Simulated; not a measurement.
## A computed series for Mg2Sn: response to strain

Base system: Mg2Sn (space group Fm-3m, No. 225; relaxed with 0.1 eV smearing).

```
Mg2Sn
1.0
    0.00000     3.40879     3.40879
    3.40879     0.00000     3.40879
    3.40879     3.40879     0.00000
Mg Sn
2 1
Cartesian
  1.70440   1.70440   1.70440
  5.11319   5.11319   5.11319
  0.00000   0.00000   0.00000
```

Cartesian axes are those of the cell as printed.

Strains are applied to the cell and any free atomic positions relax; under biaxial strain the out-of-plane vector relaxes too.

Method: PBE (PAW, without spin-orbit coupling).

Notes on the quantities. energy relative to the base: free energy F; pressure: mean of the normal stresses, compression positive.

```csv
variant,shortest interatomic distance,energy relative to the base,ratio −ε⊥/ε∥,pressure
base,2.952 Å,0 meV/atom,–,0.0 GPa
"biaxial strain −1.67 %, plane normal [111], relaxed out of plane",2.917 Å,+4.3 meV/atom,0.53,1.1 GPa
"biaxial strain −1.25 %, plane normal [111], relaxed out of plane",___,___,0.53,___
"biaxial strain −0.83 %, plane normal [111], relaxed out of plane",2.935 Å,+1.0 meV/atom,0.52,0.5 GPa
"biaxial strain +0.42 %, plane normal [111], relaxed out of plane",2.950 Å,+0.3 meV/atom,–,-0.2 GPa
"biaxial strain +0.83 %, plane normal [111], relaxed out of plane",2.948 Å,+1.0 meV/atom,0.52,-0.5 GPa
"biaxial strain +1.25 %, plane normal [111], relaxed out of plane",2.946 Å,+2.2 meV/atom,0.51,-0.7 GPa
"biaxial strain +1.67 %, plane normal [111], relaxed out of plane",2.944 Å,+3.9 meV/atom,0.51,-0.9 GPa
"biaxial strain +2.08 %, plane normal [111], relaxed out of plane",2.943 Å,+6.0 meV/atom,0.51,-1.1 GPa
"biaxial strain +2.50 %, plane normal [111], relaxed out of plane",2.941 Å,+8.6 meV/atom,0.50,-1.3 GPa
```

Problem. Some entries are withheld; estimate them.

Solution. 
- biaxial strain −1.25 %, plane normal [111], relaxed out of plane, shortest interatomic distance: 2.926 Å
- biaxial strain −1.25 %, plane normal [111], relaxed out of plane, energy relative to the base: +2.4 meV/atom
- biaxial strain −1.25 %, plane normal [111], relaxed out of plane, pressure: 0.8 GPa

Stability against distortions was not tested.
